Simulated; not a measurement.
## What x(In) = 0.667, 6 atoms, Imm2 does to GaN

The parent structure is GaN in the zinc blende structure (space group F-43m, No. 216; a = 4.4979 Å).

The other end (x = 1) is InN in the zinc blende structure (space group F-43m, No. 216): 15.62 Å³/atom, gap zero; this end may not be an ambient phase.

Perturbation: a fraction x = 0.667 of the Ga sites is given to In, ordered in a cell of 6 atoms (starting symmetry Imm2) and fully relaxed.

Computed with r2SCAN (PAW; 500 eV plane waves; no spin-orbit coupling). Γ-centred 12×12×12 mesh, Fermi–Dirac width 0.05 eV, for the changed cell.

The volume per atom goes up by 2.70 Å³, from 11.37 Å³ to 14.07 Å³ and the density grows by 0.60 g/cm³ to 6.71 g/cm³. The shortest interatomic distance falls by 0.004 Å, from 1.948 Å to 1.944 Å and the band gap shrinks by 1.82 eV (2.17 eV → 0.35 eV). The gap character (in this cell's own zone, which can be folded) is still direct at Γ and the electron mass changes from 0.17 mₑ (at Γ) to 0.043 mₑ along a, 0.048 mₑ along b, 0.054 mₑ along c (at Γ). The valence-band top at Γ (three highest levels, from the VBM) changes from 0.00, 0.00, 0.00 eV to 0.00, -0.08, -0.13 eV and the mixing energy is +0.03 eV/atom (to 0.01 eV only: unlike meshes or grids). The deviation of the volume from the linear (Vegard-type) interpolation amounts to -0.9 % and the mean first-shell distances comes out as Ga–N 1.972 Å (end compound 1.948 Å), In–N 2.156 Å (end compound 2.165 Å).

Each cell is one ordered arrangement of few atoms, which overstates ordering effects compared with a random alloy. Masses are band curvatures over ±0.01 Å⁻¹ around the edge. No phonon test of stability was made. All final runs are without spin polarisation. This is not the structure that GaN has at room temperature and ambient pressure. This is not the structure that InN has at room temperature and ambient pressure. The zero or small gap of InN can change with the level of theory. Labels are those of the standard path for the cell's own space group.
